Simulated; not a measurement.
# SiS2 (Ibam, No. 72)

These are r²SCAN-D4 (PAW) values and carry that method's errors.

Settings: plane-wave cutoff 560 eV, 8×8×8 k mesh, Fermi–Dirac smearing 0.01 eV, scalar-relativistic PAW data made under PBE.

Cell: relaxed at this level.

```yaml
volume_per_atom: 24.60 Å³/atom
bulk_modulus: 11.1 GPa
band_gap: 3.17 eV (indirect)
smallest_direct_gap_on_the_k_points_sampled: 3.51 eV
direct gap at Γ: 4.43 eV
```

Note: the bulk modulus comes from volumes at which shape and atoms were relaxed.

It cost about 19 core-minutes (a rough figure) of CPU time.

The program is a code for electronic structure.
